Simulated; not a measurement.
Starting structure for Ti on the 1x1 (111) surface of fcc Al, one in a 2x2 cell, started at the site 'bridge Al-Al (span 2.9 Å)'.

```yaml
crystal:
  lattice:
    - [5.71619, 0.00000, 0.00000]
    - [-2.85810, 4.95037, 0.00000]
    - [0.00000, 0.00000, 26.50000]
  atoms:
    - { symbol: Al, position: [0.16667, 0.33333, 0.36842] }
    - { symbol: Al, position: [0.16667, 0.83333, 0.36842] }
    - { symbol: Al, position: [0.66667, 0.33333, 0.36842] }
    - { symbol: Al, position: [0.66667, 0.83333, 0.36842] }
    - { symbol: Al, position: [0.33333, 0.16667, 0.45674] }
    - { symbol: Al, position: [0.33333, 0.66667, 0.45674] }
    - { symbol: Al, position: [0.83333, 0.16667, 0.45674] }
    - { symbol: Al, position: [0.83333, 0.66667, 0.45674] }
    - { symbol: Al, position: [0.00000, 0.00000, 0.54326] }
    - { symbol: Al, position: [0.00000, 0.50000, 0.54326] }
    - { symbol: Al, position: [0.50000, 0.00000, 0.54326] }
    - { symbol: Al, position: [0.50000, 0.50000, 0.54326] }
    - { symbol: Al, position: [0.16667, 0.33333, 0.63158] }
    - { symbol: Al, position: [0.16667, 0.83333, 0.63158] }
    - { symbol: Al, position: [0.66667, 0.33333, 0.63158] }
    - { symbol: Al, position: [0.66667, 0.83333, 0.63158] }
    - { symbol: Ti, position: [0.16667, 0.08333, 0.72592] }
```

Method: PBE (plane waves to 420 eV, PAW).

Model: 17-atom slab, 7.0 Å thick at the start under the adsorbate (thin: gaps and levels are the slab's own), 6x6x1 mesh, Fermi-Dirac 0.1 eV, dipole correction, 8 atoms held, the rest relaxed; symmetry of the start imposed; spin-polarised, no spin-orbit, no U, no dispersion correction. Held atoms (counted from 1): 1, 2, 3, 4, 5, 6, 7, 8.

Problem. Which atoms move most when this structure relaxes, how far, and what energy is gained?

Solution. the energy falls by 0.83 eV; the adsorbate rearranged the host. The run ends with a moment of 1.4 μB a cell. At the end it is bonded to 4 Al. In PBE this state lies 0.05 eV over the lowest of the starts that converged ('top Al', where the adsorbate rearranged the host). Moves over a fifth of the largest (Å, atoms counted from 1):

| atom | Δx | Δy | Δz |
|---|---|---|---|
| Al15 | -0.15 | -0.09 | 0.99 |
| Ti17 | -0.62 | -0.36 | -0.58 |

Path of the relaxation:

```tsv
step	E − E_final (eV)	largest force component (eV/Å)
1	0.827	1.512
2	0.505	1.204
4	0.132	0.260
5	0.060	0.152
6	0.029	0.079
7	0.010	0.045
9	0.000	0.010
10	0.000	0.010
```
